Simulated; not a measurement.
Structure of molten La₆B₁₈O₃₆ (periodic cell): The frame is taken from the liquid, at a set temperature of 2600 K (mean kinetic temperature of the stretch 2589 K), run with the CHGNet potential and a short-range wall. O atoms were pushed apart under 1.9 Å during the dynamics, to hinder bonds among them. The volume is set by the preparation, not predicted. It is a model cell: composition and starting density were chosen by hand, and all elements were melted together. The stretch lasted under a few ps.

```xyz
60
Lattice="9.2798 0.0000 0.0000 0.0000 9.2798 0.0000 0.0000 0.0000 9.2798" Properties=species:S:1:pos:R:3 pbc="T T T"
La     3.5092     0.1185     4.5269
La     6.8644     5.4169     4.9742
La     7.3296     0.6793     3.9920
La     2.6094     2.8525     0.2802
La     0.9319     8.6213     1.7500
La     2.5866     5.5654     3.9931
B      7.8332     4.8615     1.9896
B      2.1241     5.1467     7.2194
B      5.7768     2.5561     1.4158
B      5.3634     1.1578     6.4964
B      2.7833     2.9290     6.5139
B      4.7383     6.7818     0.3515
B      1.2971     2.0094     3.5990
B      4.6213     3.3931     2.7358
B      5.5710     1.6093     8.7427
B      6.8084     7.7489     0.8743
B      1.1970     0.9053     8.5653
B      3.4634     0.5607     7.9962
B      0.4234     7.3746     5.3212
B      6.5834     6.0413     8.1171
B      8.8542     8.8309     6.9357
B      2.0465     6.0828     0.4870
B      4.3309     7.5454     2.9500
B      9.2483     3.8480     3.7977
O      5.4095     7.3487     1.4626
O      1.1493     6.1967     1.3932
O      0.0017     1.4968     3.2768
O      6.9122     5.3748     2.8029
O      7.4143     5.7012     6.9919
O      6.6783     7.5099     8.8347
O      7.8383     0.1509     6.0883
O      2.9898     1.9788     7.5850
O      5.2158     7.4774     3.9847
O      1.1953     3.3392     4.1384
O      8.8685     4.3109     2.5802
O      4.8783     3.7150     1.2757
O      5.3304     1.8402     2.6818
O      3.6425     6.1953     0.8857
O      1.2629     8.2388     4.4893
O      0.2788     0.8493     7.5442
O      7.6852     4.9715     0.5685
O      1.9221     5.0432     8.7312
O      1.6651     3.8332     7.1909
O      0.3970     7.7279     6.7005
O      3.3680     2.7533     5.3348
O      4.3236     9.2200     7.0291
O      2.8019     5.8157     6.3305
O      5.5403     1.2941     5.1262
O      5.8822     1.8990     7.4184
O      7.5938     8.3134     1.6479
O      2.2422     1.0995     3.0492
O      4.6347     4.3282     3.8033
O      8.3084     3.3679     4.7214
O      0.7535     1.5916     0.3270
O      4.3372     1.0983     0.1326
O      6.3796     1.8116     0.5998
O      3.0504     7.4978     2.8073
O      5.1445     5.9441     8.5255
O      0.3735     6.1498     4.8943
O      2.2904     0.0199     8.7358
```

Computed with PBE, scalar-relativistic without spin-orbit coupling (plane waves to 420 eV, PAW). Sampling: the zone centre alone; Fermi-Dirac width 0.1 eV; no spin polarisation.

### Question
What static pressure (without the ions' kinetic part) does the frame have on this sampling and cutoff?

### Answer
-0.24 GPa

### Question
Which atoms bear the largest forces, and how large is the r.m.s. force component?

### Answer
O43 (6.82 eV/Å along [0.40, -0.60, -0.69]), O50 (6.56 eV/Å along [0.72, 0.44, 0.54]), B23 (6.54 eV/Å along [0.90, -0.37, -0.23]), B24 (6.28 eV/Å along [-0.89, -0.37, 0.28]), B7 (6.10 eV/Å along [-0.44, 0.33, -0.83]), O29 (6.08 eV/Å along [-0.46, 0.20, 0.86]), O38 (6.00 eV/Å along [-0.99, 0.03, -0.15]), O42 (5.99 eV/Å along [0.15, 0.96, 0.25]). The r.m.s. component is 2.30 eV/Å.
